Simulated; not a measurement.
For Ge (P6₃/mmc, No. 194, 8 atoms in the cell; start mp-1091415; another form than the element's usual one), PBE-D3(BJ) (PAW) gives:

```
Property                   Result
-------------------  ------------
lattice parameter a       4.021 Å
c axis length            13.206 Å
cohesive energy      4.01 eV/atom
```

### Question
What does r²SCAN+rVV10 (PAW) give for the same quantities?

### Answer

- lattice constant a: 3.988 Å (falls by 0.8 %)
- lattice parameter c: 13.105 Å (decreases by 0.8 %)
- cohesive energy: 4.06 eV/atom (increases by 0.05 eV/atom)

Changes are worked out from the printed values.

Unless a cell is named, each level is at its own relaxed cell (PBE-D3(BJ) 23.12, r²SCAN+rVV10 22.56 Å³/atom).

Caveats: the relaxation could not lower the start's symmetry, so the cell can be a saddle point above a distorted one (PBE-D3(BJ), r²SCAN+rVV10). The program's density-functional and Hartree–Fock values are scalar-relativistic unless marked +SOC, with PAW data made under PBE.

A start named mp-… is a Materials Project structure, which need not be a measured phase.
